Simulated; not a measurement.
Consider this model of amorphous Si$_{27}$N$_{40}$B$_{4}$.

```yaml
crystal:
  lattice:
    - [9.14588, 0.47720, -0.17892]
    - [0.47720, 9.41017, 0.18339]
    - [-0.17892, 0.18339, 9.12645]
  atoms:
    - { symbol: Si, position: [0.96231, 0.17990, 0.69114] }
    - { symbol: Si, position: [0.10918, 0.49696, 0.16490] }
    - { symbol: Si, position: [0.07944, 0.96459, 0.38845] }
    - { symbol: Si, position: [0.59380, 0.98912, 0.24292] }
    - { symbol: Si, position: [0.74621, 0.91255, 0.98704] }
    - { symbol: Si, position: [0.98987, 0.68770, 0.89979] }
    - { symbol: Si, position: [0.28998, 0.67793, 0.95618] }
    - { symbol: Si, position: [0.52666, 0.15561, 0.81433] }
    - { symbol: Si, position: [0.73554, 0.43700, 0.26381] }
    - { symbol: Si, position: [0.19420, 0.61792, 0.64626] }
    - { symbol: Si, position: [0.20473, 0.32959, 0.48193] }
    - { symbol: Si, position: [0.13785, 0.21552, 0.17919] }
    - { symbol: Si, position: [0.88763, 0.38036, 0.96474] }
    - { symbol: Si, position: [0.29553, 0.90603, 0.15340] }
    - { symbol: Si, position: [0.67462, 0.19520, 0.49438] }
    - { symbol: Si, position: [0.61679, 0.23718, 0.04653] }
    - { symbol: Si, position: [0.28146, 0.10692, 0.61165] }
    - { symbol: Si, position: [0.23125, 0.04381, 0.92110] }
    - { symbol: Si, position: [0.96567, 0.51705, 0.45885] }
    - { symbol: Si, position: [0.60010, 0.74060, 0.75273] }
    - { symbol: Si, position: [0.60128, 0.95474, 0.58619] }
    - { symbol: Si, position: [0.44205, 0.27642, 0.32141] }
    - { symbol: Si, position: [0.85226, 0.75834, 0.28534] }
    - { symbol: Si, position: [0.79714, 0.49833, 0.72482] }
    - { symbol: Si, position: [0.57449, 0.71378, 0.10447] }
    - { symbol: Si, position: [0.91028, 0.83538, 0.62263] }
    - { symbol: Si, position: [0.48320, 0.49778, 0.86576] }
    - { symbol: N, position: [0.12310, 0.21980, 0.60278] }
    - { symbol: N, position: [0.93620, 0.85498, 0.43356] }
    - { symbol: N, position: [0.03286, 0.62949, 0.30525] }
    - { symbol: N, position: [0.92267, 0.86370, 0.93606] }
    - { symbol: N, position: [0.03359, 0.13855, 0.31262] }
    - { symbol: N, position: [0.04903, 0.35306, 0.07080] }
    - { symbol: N, position: [0.87676, 0.55602, 0.89380] }
    - { symbol: N, position: [0.23111, 0.96305, 0.51948] }
    - { symbol: N, position: [0.13464, 0.48261, 0.54857] }
    - { symbol: N, position: [0.72193, 0.62907, 0.23095] }
    - { symbol: N, position: [0.27440, 0.86001, 0.97013] }
    - { symbol: N, position: [0.60335, 0.35217, 0.37679] }
    - { symbol: N, position: [0.91650, 0.39100, 0.33681] }
    - { symbol: N, position: [0.74492, 0.35188, 0.09301] }
    - { symbol: N, position: [0.60594, 0.12814, 0.65415] }
    - { symbol: N, position: [0.65829, 0.08262, 0.95055] }
    - { symbol: N, position: [0.31766, 0.58743, 0.79292] }
    - { symbol: N, position: [0.23951, 0.36094, 0.27463] }
    - { symbol: N, position: [0.76005, 0.90283, 0.17895] }
    - { symbol: N, position: [0.62814, 0.02918, 0.41867] }
    - { symbol: N, position: [0.85459, 0.20731, 0.51529] }
    - { symbol: N, position: [0.61072, 0.55590, 0.75155] }
    - { symbol: N, position: [0.52021, 0.16723, 0.18674] }
    - { symbol: N, position: [0.13391, 0.62253, 0.02910] }
    - { symbol: N, position: [0.35392, 0.09402, 0.79123] }
    - { symbol: N, position: [0.16471, 0.85131, 0.26438] }
    - { symbol: N, position: [0.47890, 0.85609, 0.20351] }
    - { symbol: N, position: [0.25685, 0.70633, 0.49171] }
    - { symbol: N, position: [0.83396, 0.57313, 0.56321] }
    - { symbol: N, position: [0.94103, 0.99555, 0.69170] }
    - { symbol: N, position: [0.25290, 0.08703, 0.10738] }
    - { symbol: N, position: [0.36588, 0.22037, 0.48489] }
    - { symbol: N, position: [0.05397, 0.10282, 0.87742] }
    - { symbol: N, position: [0.45635, 0.59241, 0.03702] }
    - { symbol: N, position: [0.85818, 0.31905, 0.78645] }
    - { symbol: N, position: [0.50555, 0.31767, 0.89930] }
    - { symbol: N, position: [0.62685, 0.78891, 0.93765] }
    - { symbol: N, position: [0.73052, 0.82679, 0.66487] }
    - { symbol: N, position: [0.46524, 0.83893, 0.62599] }
    - { symbol: N, position: [0.04936, 0.71823, 0.72149] }
    - { symbol: B, position: [0.93599, 0.23977, 0.39081] }
    - { symbol: B, position: [0.15842, 0.72387, 0.36062] }
    - { symbol: B, position: [0.97681, 0.97914, 0.84429] }
    - { symbol: B, position: [0.32596, 0.83330, 0.54366] }
```

Methods: PBE, scalar-relativistic without spin-orbit coupling; r2SCAN, scalar-relativistic without spin-orbit coupling; HSE06, scalar-relativistic without spin-orbit coupling. Neutral PBE cell, which sets geometry, pressure and energy: sampling: a 2×2×2 Γ-centred mesh; Fermi-Dirac width 0.02 eV; no spin polarisation. Exact exchange is cut at the faces of this 9 Å cell, which leaves hybrid gaps a finite-size error.

A CHGNet melt-quench gave the starting glass, which DFT then relaxed. N atoms were pushed apart during the dynamics, to hinder bonds among them. The hot cell started wider than the set density and was brought back towards it in steps. It is the lowest in DFT energy of 2 quenches. It is a model cell: composition and starting density were chosen by hand, and all elements were melted together. No dispersion term was used. The quench was far faster than any real one, so the model tends to hold more defects than a real film. A cell of this size samples the disorder only roughly. The volume was held where the preparation left it and the shape relaxed.

Task: Give the pressure, the energy against reference phases and the spacing of the highest filled and lowest empty levels.

Result: 
```yaml
Pressure on a 2×2×2 Γ-centred mesh: 1.07 GPa
Largest force and stress component on that mesh (the relaxation ran on the zone centre alone): 0.10 eV/Å and 1.1 GPa
Energy relative to beta Si3N4 + bulk hexagonal BN (AA') (lowest mix at this level among the phases computed, not always the ambient ones): 0.348 eV/atom
Level gap on a 2×2×2 Γ-centred mesh (PBE): 2.29 eV
Level gap at the zone centre (PBE): 2.31 eV
Level gap at the zone centre (r2SCAN): 2.72 eV
Level gap at the zone centre (HSE06): 3.60 eV
Distance between the nearest levels spread over more than a fifth of the atoms or a third of the atoms of their main element (six at least) (PBE, zone centre): 2.94 eV
```

Task: At PBE and the zone centre, how localised are the states just below and above the Fermi level (participation number: the atoms over which a state spreads)?

Result: The highest filled state is spread over 7.2 atoms' worth, largest on N60, with weights by element (charge in smoothed Voronoi cells) N 0.88, Si 0.09, B 0.03. The lowest empty state is spread over 23.4 atoms' worth, largest on Si23, with weights by element (charge in smoothed Voronoi cells) N 0.48, Si 0.43, B 0.10.

At PBE the levels at the filled edge of the gap are localised (band-tail or defect states), and the nearest spread-out levels lie 2.9 eV apart at the zone centre.

Neighbours within Si-Si 2.60 Å, Si-N 2.12 Å, Si-B 2.28 Å, N-N 1.70 Å, N-B 1.86 Å, B-B 1.97 Å count as bonded. Two cations that share two anions don't count as bonded, nor two that share one unless they lie closer than Si-Si 2.38 Å, Si-B 2.09 Å, B-B 1.80 Å.

Added carriers, by PBE, scalar-relativistic without spin-orbit coupling on the zone centre alone. Charged cells keep the cell fixed and stand in a uniform background, with no image correction, at a width of 0.01 eV; where the count is odd the moment is locked at 1 μB, unless the neutral cell bore moments. Each starts from the undistorted neutral geometry alone. PBE's self-interaction favours spread-out carriers, so it can miss traps that a hybrid finds.

Task: What happens at PBE when the cell takes an extra electron and the atoms relax?

Result: Relaxation lowers the charged cell by 0.43 eV. The largest moves are B69 0.25 Å, Si2 0.20 Å, N33 0.11 Å, N51 0.09 Å. The level that holds the added charge spreads over 9.5 atoms' worth, most on B69 (weight 0.25): a partly localised carrier. No bond crosses its cut-off with a change of over 0.15 Å. Made neutral again at that geometry, the cell lies +0.88 eV from the neutral start.

Task: What happens at PBE when the cell takes a hole and the atoms relax?

Result: Relaxation lowers the charged cell by 0.30 eV. The largest moves are N56 0.29 Å, Si26 0.21 Å, N60 0.20 Å, N57 0.11 Å. The level that was emptied spreads over 4.6 atoms' worth, most on N57 (weight 0.37): a localised (trapped) carrier, which neighbours of that atom can share. No bond crosses its cut-off with a change of over 0.15 Å. Made neutral again at that geometry, the cell lies +0.72 eV from the neutral start.

A PBE run started with 1 μB on atoms that lack a bond or may hold spare charge lost its moments; other starts weren't tried.
